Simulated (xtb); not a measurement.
xtb 6.7.1, GFN1-xTB: Nb(NtBu)(NMe2)3 (C[N](C)[Nb](=[N]C(C)(C)C)([N](C)C)[N](C)C), 42 atoms. The geometry is a generated start, not checked to be a minimum at this level.

| Property | Value |
|---|---|
| method | GFN1-xTB |
| --acc | 1 (default) |
| --etemp (K) | 300 (default) |
| detailed input (--input) | none: ANC optimiser, Lindh (1995) Hessian, microcycle=20, maxdispl=1.0, hlow=0.01 (default) |
| basis functions | 120 |
| valence electrons | 92 |

Charge 0 and multiplicity 1 are set for this test and not shown to be the ground state.

The structure is relaxed from this start with --opt LEVEL for the levels crude, sloppy, loose, lax, normal, tight, vtight, extreme, once each. Up to the end of the extreme run atoms move by at most 1.5 Å along an axis.

Question: Choose the cheapest level whose final energy lies within 1 meV of that of extreme.

Answer: vtight: 152 cycles against 152, ending 0.000 meV above.

```
level    cycles  energy above the extreme run (meV)  gradient norm (eV/Å)
-------  ------  ----------------------------------  --------------------
crude         4                                  35                  0.22
sloppy        6                                  29                 0.088
loose         9                                  23                 0.075
lax          14                                  19                 0.031
normal       16                                  18                 0.020
tight        43                                  16                0.0046
vtight      152                          under 0.01                0.0025
extreme     152                                   —                0.0025
```
